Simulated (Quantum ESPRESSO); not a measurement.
**Input and output of a self-consistent single point for LiNbO3 (R3c, 10 atoms in the cell) (Quantum ESPRESSO)**

Method: PBEsol, GBRV 1.5 ultrasoft (PBESOL) pseudopotentials (plane waves; Quantum ESPRESSO 7.5).

Input:

```fortran
&control
   calculation = 'scf',
   prefix = 'run',
   outdir = './tmp/',
   pseudo_dir = './',
   tprnfor = .true.,
   tstress = .true.,
/
&system
   ibrav = 0,
   celldm(1) = 10.3827698737,
   nat = 10,
   ntyp = 3,
   ecutwfc = 40,
   ecutrho = 320,
   occupations = 'smearing',
   smearing = 'marzari-vanderbilt',
   degauss = 0.019992,
/
&electrons
   conv_thr = 1.0d-9,
/
ATOMIC_SPECIES
Li     6.9400  li_pbesol_v1.4.uspp.F.UPF
Nb    92.9064  nb_pbesol_v1.uspp.F.UPF
O     15.9990  o_pbesol_v1.2.uspp.F.UPF
CELL_PARAMETERS alat
   0.4684833840     0.2704790079     0.8410495974
  -0.4684833840     0.2704790079     0.8410495974
   0.0000000000    -0.5409580157     0.8410495974
ATOMIC_POSITIONS crystal
Li    0.2806000000    0.2806000000    0.2806000000
Li    0.7806000000    0.7806000000    0.7806000000
Nb    0.9990000000    0.9990000000    0.9990000000
Nb    0.4990000000    0.4990000000    0.4990000000
O     0.1100100000    0.3580000000    0.7194900000
O     0.7194900000    0.1100100000    0.3580000000
O     0.3580000000    0.7194900000    0.1100100000
O     0.2194900000    0.8580000000    0.6100100000
O     0.8580000000    0.6100100000    0.2194900000
O     0.6100100000    0.2194900000    0.8580000000
K_POINTS automatic
6 6 6  0 0 0
```

Output, abridged:

```
     Message from routine setup:
     using ibrav=0 with symmetry is DISCOURAGED, use correct ibrav instead
     G-vector sticks info
     --------------------
     sticks:   dense  smooth     PW     G-vecs:    dense   smooth      PW
     Sum        2279    1127    343                69247    24455    4093

     bravais-lattice index     =            0
     lattice parameter (alat)  =      10.3828  a.u.
     unit-cell volume          =     715.7153 (a.u.)^3
     number of atoms/cell      =           10
     number of atomic types    =            3
     number of electrons       =        68.00
     number of Kohn-Sham states=           41
     kinetic-energy cutoff     =      40.0000  Ry
     charge density cutoff     =     320.0000  Ry
     scf convergence threshold =      1.0E-09
     mixing beta               =       0.7000
     number of iterations used =            8  plain     mixing
     Exchange-correlation= SLA  PW   PSX  PSC
                           (   1   4  10   8   0   0   0)

     crystal axes: (cart. coord. in units of alat)
               a(1) = (   0.468483   0.270479   0.841050 )
               a(2) = (  -0.468483   0.270479   0.841050 )
               a(3) = (   0.000000  -0.540958   0.841050 )

     reciprocal axes: (cart. coord. in units 2 pi/alat)
               b(1) = (  1.067274  0.616191  0.396330 )
               b(2) = ( -1.067274  0.616191  0.396330 )
               b(3) = (  0.000000 -1.232382  0.396330 )

     ./li_pbesol_v1.4.uspp.F.UPF
     Pseudo is Ultrasoft, Zval =  3.0
     Using radial grid of  751 points,  5 beta functions with:
     Q(r) pseudized with 10 coefficients,  rinner =    1.150   1.150   1.150

     ./nb_pbesol_v1.uspp.F.UPF
     Pseudo is Ultrasoft + core correction, Zval = 13.0
     Using radial grid of  887 points,  6 beta functions with:
     Q(r) pseudized with  6 coefficients,  rinner =    1.000   1.000   1.000
                                                       1.000   1.000

     ./o_pbesol_v1.2.uspp.F.UPF
     Pseudo is Ultrasoft + core correction, Zval =  6.0
     Using radial grid of  737 points,  5 beta functions with:
     Q(r) pseudized with  8 coefficients,  rinner =    0.900   0.900   0.900
                                                       0.900   0.900

     atomic species   valence    mass     pseudopotential
     Li                3.00     6.94000     Li( 1.00)
     Nb               13.00    92.90640     Nb( 1.00)
     O                 6.00    15.99900     O ( 1.00)

      6 Sym. Ops. (no inversion) found ( 3 have fractional translation)

   Cartesian axes

     site n.     atom                  positions (alat units)
         1        Li     tau(   1) = (   0.0000000   0.0000000   0.7079956  )
         2        Li     tau(   2) = (   0.0000000   0.0000000   1.9695699  )
         3        Nb     tau(   3) = (   0.0000000   0.0000000   2.5206256  )
         4        Nb     tau(   4) = (   0.0000000   0.0000000   1.2590512  )
         5        O      tau(   5) = (  -0.1161792  -0.2626270   0.9987464  )
         6        O      tau(   6) = (   0.2855313   0.0306994   0.9987464  )
         7        O      tau(   7) = (  -0.1693521   0.2319276   0.9987464  )
         8        O      tau(   8) = (  -0.2991313  -0.0385514   1.4192712  )
         9        O      tau(   9) = (   0.1161792   0.2783310   1.4192712  )
        10        O      tau(  10) = (   0.1829521  -0.2397796   1.4192712  )

     number of k points=    32  Marzari-Vanderbilt smearing, width (Ry)=  0.0200
                       cart. coord. in units 2pi/alat
        k(    1) = (   0.0000000   0.0000000   0.0000000), wk =   0.0092593
        k(    2) = (   0.0000000  -0.2053969   0.0660550), wk =   0.0555556
        k(    3) = (   0.0000000  -0.4107938   0.1321101), wk =   0.0555556
   [... 29 lines left out ...]

     Dense  grid:    69247 G-vectors     FFT dimensions: (  60,  60,  60)

     Smooth grid:    24455 G-vectors     FFT dimensions: (  48,  48,  48)

     Initial potential from superposition of free atoms

     starting charge      67.0934, renormalised to      68.0000

     Self-consistent Calculation

     iteration #  1     ecut=    40.00 Ry     beta= 0.70
     Davidson diagonalization with overlap
     ethr =  1.00E-02,  avg # of iterations =  2.0

     total energy              =    -456.76415034 Ry
     estimated scf accuracy    <       4.36934689 Ry

     iteration #  2     ecut=    40.00 Ry     beta= 0.70
     Davidson diagonalization with overlap
     ethr =  6.43E-03,  avg # of iterations =  3.8

     total energy              =    -455.09477593 Ry
     estimated scf accuracy    <      19.54035453 Ry

     iteration #  3     ecut=    40.00 Ry     beta= 0.70
     Davidson diagonalization with overlap
     ethr =  6.43E-03,  avg # of iterations =  3.7

     total energy              =    -459.06090072 Ry
     estimated scf accuracy    <       0.36337573 Ry

   [... 8 blocks of this kind left out ...]

     iteration # 12     ecut=    40.00 Ry     beta= 0.70
     Davidson diagonalization with overlap
     ethr =  5.26E-11,  avg # of iterations =  1.7

     total energy              =    -459.01168223 Ry
     estimated scf accuracy    <          7.2E-09 Ry

     iteration # 13     ecut=    40.00 Ry     beta= 0.70
     Davidson diagonalization with overlap
     ethr =  1.06E-11,  avg # of iterations =  3.5

     End of self-consistent calculation

          k = 0.0000 0.0000 0.0000 (  3071 PWs)   bands (ev):

   -46.8135 -46.7985 -34.6871 -34.6842 -23.1905 -23.1905 -23.1053 -23.0295
   -23.0295 -22.9151  -9.6763  -8.9875  -8.9875  -8.0616  -7.8435  -7.8435
     2.7221   2.7221   2.8842   2.9616   2.9616   3.8867   5.0641   5.1287
     5.1287   5.9309   6.2801   6.2801   6.4794   6.4864   6.4864   6.6889
     7.1711   7.1711  10.7660  10.7660  11.2296  12.3795  12.3795  12.5639
    14.3522

          k = 0.0000-0.2054 0.0661 (  3077 PWs)   bands (ev):

   -46.8124 -46.7995 -34.6870 -34.6844 -23.1816 -23.1803 -23.0924 -23.0419
   -23.0409 -22.9278  -9.5648  -8.9258  -8.9235  -8.1377  -7.9548  -7.9332
     2.6411   2.7409   3.0368   3.2248   3.2515   3.9548   4.7386   4.8469
     4.9312   5.9010   6.0368   6.3289   6.3464   6.6610   6.6732   6.7548
     7.0357   7.0912  10.8174  10.8264  11.2369  12.2897  12.5240  12.5241
    14.6884

   [... 30 blocks of this kind left out ...]

     the Fermi energy is     9.3199 ev

!    total energy              =    -459.01168223 Ry
     estimated scf accuracy    <          2.5E-11 Ry
     smearing contrib. (-TS)   =      -0.00000000 Ry
     internal energy E=F+TS    =    -459.01168223 Ry

     The total energy is F=E-TS. E is the sum of the following terms:
     one-electron contribution =    -149.02538593 Ry
     hartree contribution      =     105.74210118 Ry
     xc contribution           =     -86.55142427 Ry
     ewald contribution        =    -329.17697321 Ry

     convergence has been achieved in  13 iterations

     Forces acting on atoms (cartesian axes, Ry/au):

     atom    1 type  1   force =     0.00000000    0.00000000    0.00029535
     atom    2 type  1   force =     0.00000000    0.00000000    0.00029535
     atom    3 type  2   force =     0.00000000    0.00000000   -0.00620000
     atom    4 type  2   force =    -0.00000000   -0.00000000   -0.00620000
     atom    5 type  3   force =    -0.00134198    0.00379253    0.00196822
     atom    6 type  3   force =    -0.00261344   -0.00305845    0.00196822
     atom    7 type  3   force =     0.00395542   -0.00073408    0.00196822
     atom    8 type  3   force =    -0.00395542   -0.00073408    0.00196822
     atom    9 type  3   force =     0.00134198    0.00379253    0.00196822
     atom   10 type  3   force =     0.00261344   -0.00305845    0.00196822

     Total force =     0.014050     Total SCF correction =     0.000005

          total   stress  (Ry/bohr**3)                   (kbar)     P=       -3.22
  -0.00001535  -0.00000000  -0.00000000           -2.26       -0.00       -0.00
  -0.00000000  -0.00001535   0.00000000           -0.00       -2.26        0.00
  -0.00000000   0.00000000  -0.00003503           -0.00        0.00       -5.15

   JOB DONE.
```

The run converged in 13 iterations.

The starting cell comes from a database of published, mostly measured structures (it also holds non-ambient and calculated ones), without a prior relaxation at this level.

Cost on one core of a shared machine: roughly 2 min.
